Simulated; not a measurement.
# NaI: response to strain

Base system: NaI in the rock salt structure (space group Fm-3m, No. 225; a = 6.5281 Å). Axes: x, y, z lie along the cube axes.

Strains are applied to the cell and any free atomic positions relax; under biaxial strain the out-of-plane vector relaxes too.

Calculations: plane-wave PAW DFT at the PBE level (unnamed code 420 eV), no SOC.

Notes on the quantities. energy relative to the base: free energy F.

| biaxial strain, plane normal [111], relaxed out of plane (%) | energy relative to the base (meV/atom) |
|---|---|
| 0 | 0.0 |
| 0.42 | 0.1 |
| 0.83 | 0.4 |
| 1.25 | 0.8 |
| 1.67 | ? |
| 2.08 | 2.3 |
| 2.5 | 3.3 |

Task: Fit ΔE = Aε² + Bε³ (ε in %) to the rows shown and predict the withheld row.

Result: Least squares on the printed values gives A = 0.534 and B = -0.0021 meV/atom (largest residual 0.0 meV/atom); this predicts 1.5 meV/atom, and the run gives 1.5 meV/atom, in agreement.

Whether these cells are dynamically stable was not tested.
